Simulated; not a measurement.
Output of an unnamed-code run (abridged):

```
WARN the atoms were moved onto the symmetric positions of the space group found under crystal.symmetry.tolerance 1.0e-5 (fractional …
WARN basis.ecutwfc = 420 eV, the default
WARN dft: RAYON_NUM_THREADS=1 ignored (pool sized by the plan → 1); use --threads N
Pseudopotentials: kind: paw
Pseudopotential: Hg, paw, valence charge 20
Pseudopotential: S, paw, valence charge 6
Crystal: 6 atoms, lattice volume = 165.686 Å³
Basis set: ecut = 420 eV, 3267 PW (Γ), exchange–correlation on 60×60×144 points (8 copies of the dense FFT grid, shifted against one another)
Bands: 47, of which v1, the nominal top of the filled ones, is band 39 counted from 1 (38 counted from 0)
Symmetry: 6 space group operations
Space group: P3221 (ITA 154), of the structure as read, at distance tolerance 5.5e-5 Å
k-points: 10 of 50 (time reversal used)
Initial density: superposition of atomic densities (neutral atoms: chi_scale 0, normalization atom), corrected by the library's trained network
Initial wavefunctions: pseudopotential atomic-orbital guess
Eigensolver: davidson
Functional: x = pbe(κ = 0.804, μ = 0.2195149727645171), c = pbe(β = 0.06672455060314922)
SCF iter   1: F=—  HF=-44147.460071 eV  |F-HF|=—  |Δ(HF+E_count)|=         —  Δρ=1.25e-3  dr2=2.11e-3  ethr=1.77e-3  ⟨swp⟩=5.0  Hψ=1751  notcnv=0  defer=58
all-band conjugate gradients solve this SCF's bands
preconditioner: auto → Resta (q_TF=auto, 2.406 Å⁻¹)
SCF iter   2: F=—  HF=-44147.460551 eV  |F-HF|=—  |Δ(HF+E_count)|=   4.80e-4  Δρ=6.60e-4  dr2=3.85e-4  ethr=2.70e-6  ⟨swp⟩=2.0  Hψ=841  notcnv=0  defer=59
SCF iter   3: F=—  HF=-44147.461035 eV  |F-HF|=—  |Δ(HF+E_count)|=   4.84e-4  Δρ=1.77e-4  dr2=4.47e-5  ethr=4.93e-7  ⟨swp⟩=2.3  Hψ=711  notcnv=0  defer=59
SCF iter   4: F=—  HF=-44147.461216 eV  |F-HF|=—  |Δ(HF+E_count)|=   1.82e-4  Δρ=4.03e-5  dr2=2.72e-6  ethr=5.73e-8  ⟨swp⟩=2.0  Hψ=702  notcnv=0  defer=49
SCF iter   5: F=—  HF=-44147.461220 eV  |F-HF|=—  |Δ(HF+E_count)|=   3.94e-6  Δρ=1.36e-5  dr2=3.68e-7  ethr=3.49e-9  ⟨swp⟩=2.0  Hψ=709  notcnv=0  defer=50
SCF iter   6: F=-44147.461221 eV  HF=-44147.461221 eV  |F-HF|=2.38e-8  |Δ(HF+E_count)|=   3.36e-7  Δρ=3.50e-6  dr2=2.50e-8  ethr=1.28e-10  ⟨swp⟩=11.7  Hψ=2331  notcnv=0
SCF 1 converged in 6 iterations: F = -44147.461221 eV  dr2 = 2.50e-8
SCF converged after 6 iterations
Free energy (F): -44147.461221 eV
Harris-Foulkes:  -44147.461221 eV  (|F-HF|=2.38e-8)
Internal energy: -44147.461221 eV  (E = F + TS)
E sigma→0 (E₀):  -44147.461221 eV
Fermi energy:    6.485601 eV
--- Per-component energies (eV) ---
  E_band       = -1584.700921
  E_kinetic    = 2124.785187
  E_local      = -10643.204783  (includes V_loc(G=0)·N_el)
  E_nonlocal   = 303.192529
  E_hartree    = 4506.409695
  E_xc         = -949.236947
  E_vxc        = -1044.429203  (∫ρ·V_xc dr)
  E_paw        = -31633.433156  (= ΣΔE_a)
  E_vpaw       = -1337.868280  (= ΣTr[D̂ρ^β])
  E_aug_tail   = 0.002785  (compensation charges beyond the density's cutoff)
  E_ewald      = -7855.976531
  E_smearing   = -0.000000  (= −TS)
  E_closure    = 0.000000  (closes the sum)
  Σ components = -44147.461221   (vs F -44147.461221, Δ=0.00e0)
--- Forces (eV/Å), atoms counted from 1 ---
  atom   1  Hg    -0.02065749    -0.00000000    -0.00000000
  atom   2  Hg     0.01032874    -0.01788991     0.00000000
  atom   3  Hg     0.01032874     0.01788991    -0.00000000
  atom   4  S      0.13055325    -0.00000000     0.00000000
  atom   5  S     -0.06527662     0.11306243    -0.00000000
  atom   6  S     -0.06527662    -0.11306243     0.00000000
  max |Σ_I F_I| component: 1.11e-16 eV/Å
--- Stress (GPa, compression-positive) ---
       -0.384667       0.000000      -0.000000
        0.000000      -0.384667      -0.000000
       -0.000000      -0.000000      -0.683174
  P = ⅓ Tr σ = -0.4842 GPa (-4.842 kbar)
  The stress holds the Pulay correction. Without it, at fixed plane waves, as pw.x and ABINIT print it: P = -0.5122 GPa
--- Band table (eV; the first three rows and the last of 10) ---
  k-point 0: bands = ["-107.4567", "-107.4567", "-107.4567", "-56.0420", "-56.0420", "-56.0407", "-55.8487", "-55.8484", "-55.8484", "-55.8350", "-55.8350", "-55.8346", "-6.1250", "-5.2824", "-5.2824", "-0.3322", "-0.3322", "0.1508", "0.1989", [...]
  k-point 1: bands = ["-107.4567", "-107.4567", "-107.4567", "-56.0424", "-56.0412", "-56.0412", "-55.8486", "-55.8486", "-55.8483", "-55.8351", "-55.8347", "-55.8347", "-5.8813", "-5.8813", "-4.8841", "-0.8460", "0.0355", "0.0355", "0.3888", [...]
  k-point 2: bands = ["-107.4567", "-107.4567", "-107.4567", "-56.0420", "-56.0420", "-56.0407", "-55.8487", "-55.8484", "-55.8484", "-55.8350", "-55.8350", "-55.8347", "-6.0140", "-5.2801", "-5.2435", "-0.3641", "-0.3379", "0.1852", "0.2426", [...]
  k-point 9: bands = ["-107.4567", "-107.4567", "-107.4567", "-56.0425", "-56.0412", "-56.0412", "-55.8487", "-55.8487", "-55.8484", "-55.8351", "-55.8348", "-55.8348", "-5.6187", "-5.5584", "-5.0137", "-0.7337", "0.1502", "0.1786", "0.3954", [...]
```

The structure:

```
CELL_PARAMETERS angstrom
      4.43071     0.00000     0.00000
     -2.21536     3.83711     0.00000
      0.00000     0.00000     9.74559
ATOMIC_POSITIONS crystal
  Hg 0.24155 0.00000 0.66667
  Hg 0.00000 0.24155 0.33333
  Hg 0.75845 0.75845 0.00000
  S  0.54349 0.00000 0.16667
  S  0.00000 0.54349 0.83333
  S  0.45651 0.45651 0.50000
```

Problem. Reconstruct the input of this run.

Solution. Other spellings and defaults could give the same log, and not every line can be read from it. The input that was run (DFT, PBE, plane waves, default PAW files):

Unnamed-code input:
```yaml
crystal:
  lattice:
    - [4.43071000, 0.00000000, 0.00000000]
    - [-2.21535500, 3.83710700, 0.00000000]
    - [0.00000000, 0.00000000, 9.74559000]
  atoms:
    - { symbol: Hg, position_ang: [1.07023800, 0.00000000, 6.49706325] }
    - { symbol: Hg, position_ang: [-0.53511900, 0.92685320, 3.24852675] }
    - { symbol: Hg, position_ang: [1.68023600, 2.91025380, 0.00000000] }
    - { symbol: S, position_ang: [2.40804658, 0.00000000, 1.62426825] }
    - { symbol: S, position_ang: [-1.20402329, 2.08542928, 8.12132175] }
    - { symbol: S, position_ang: [1.01133171, 1.75167772, 4.87279500] }
kpoints:
  mp_grid: { grid: [5, 5, 2] }
hamiltonian:
  xc: pbe
  pseudopotentials: { kind: paw }
scf:
  occupations: { method: fixed }
output:
  forces: true
  eigenvalues: true
  stress: true
```

The starting cell comes from a database of computed structures (which also holds hypothetical and non-ambient phases and stackings), without a prior relaxation at this level. Spin-orbit coupling is off. The unnamed code's pressure includes its estimate of the finite-basis (Pulay) stress.

The unnamed code is a first-principles code.
